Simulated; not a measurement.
# Sc (P6₂22, No. 180, 6 atoms in the cell; start mp-601273; another form than the element's usual one): c axis length by level of theory

No measured value is used here.

Question: Put these levels in order of the c axis length that they give for Sc (P6₂22, No. 180, 6 atoms in the cell; start mp-601273; another form than the element's usual one), smallest first: LDA, PBEsol, r²SCAN.

Answer: LDA (15.724 Å), PBEsol (16.070 Å), r²SCAN (16.280 Å), all for the 6-atom cell, which is two repeats of a 3-atom cell along c

The crystal itself was run without spin with LDA, PBEsol, r²SCAN; a magnetic state was not tried in these runs. LDA, PBEsol, r²SCAN: the relaxation could not lower the start's symmetry, so the cell can be a saddle point above a distorted one. Cutoffs differ between the levels. The program's density-functional and Hartree–Fock values are scalar-relativistic unless marked +SOC, with PAW data made under PBE.

A start named mp-… is a Materials Project structure, which need not be a measured phase.
